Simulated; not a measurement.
Start from Be2C (space group Fm-3m, No. 225; a = 4.328 Å). Axes: x, y, z lie along the cube axes.

All numbers come from PBE, scalar-relativistic without spin-orbit coupling.

Base values:

* **Band gap**: 1.17 eV
* **Shortest interatomic distance**: 1.874 Å

Modification: tensile biaxial strain of 3.00 % in the plane normal to [001], as in epitaxy on a mismatched substrate; the out-of-plane cell vector and the atoms relax.

Task: What does the calculation give for the hole mass, band gap, shortest interatomic distance and out-of-plane strain after the change?

Result: The hole mass amounts to 0.40 mₑ out of plane, 0.26 mₑ in plane (at Γ); the band gap drops by 0.45 eV, from 1.17 eV to 0.72 eV; the shortest interatomic distance rises by 0.037 Å (1.874 Å → 1.911 Å); the out-of-plane strain amounts to -0.14 %.

Effective masses come from finite differences of ±0.01 Å⁻¹. No phonon test of stability was made.
